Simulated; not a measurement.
Results of PBE (plane waves, PAW) for antiferromagnetic (type II) rock-salt FeO.

Total energies, extrapolated to zero smearing (they compare only within this program, potentials and cutoff; free atoms with spin allowed, lowest state found):

```tsv
system	energy (eV/atom)
antiferromagnetic (type II) rock-salt FeO, relaxed	-2523.5855
free Fe atom	-4475.5755
free O atom	-561.8508
```

**Question.** Work out the cohesive energy per atom.

**Answer.** E_coh = [1 × (-4475.5755) + 1 × (-561.8508)]/2 − (-2523.5855) = 4.87 eV/atom. The reference value is 4.85 eV/atom (measured, temperature not stated, not stated; as tabulated in Wagner (2007), arXiv:0706.3380), a difference of +0.02 eV/atom.

The PAW data were made under PBE.

The crystal was run with opposed moments.

The program is a code for electronic structure.
